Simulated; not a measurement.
Input:

```xyz
3
Lattice="0.0000 3.2210 3.2210 3.2210 0.0000 3.2210 3.2210 3.2210 0.0000" Properties=species:S:1:pos:R:3 pbc="T T T"
Sn     0.0000     0.0000     0.0000
Mg     1.6105     1.6105     1.6105
Mg     4.8315     4.8315     4.8315
```

No spin polarisation.

Computed with r2SCAN, no spin-orbit coupling. k-mesh 12×12×12 (Γ-centred); smearing 0.05 eV (Fermi–Dirac).

Question: Estimate the electron mass.

Answer: 0.59 mₑ along k, 0.18 mₑ across (at X).

Question: Predict the smallest direct gap.

Answer: 2.67 eV.

Load acts through the strain it causes; cell and atoms are relaxed under it. Effective masses come from finite differences of ±0.01 Å⁻¹. Along k means along the line from Γ to the band edge. No phonon test of stability was made. No other phases were tried under pressure. The cell was made from Mg2Sn (space group Fm-3m, No. 225) by this change: pressure 9 GPa.
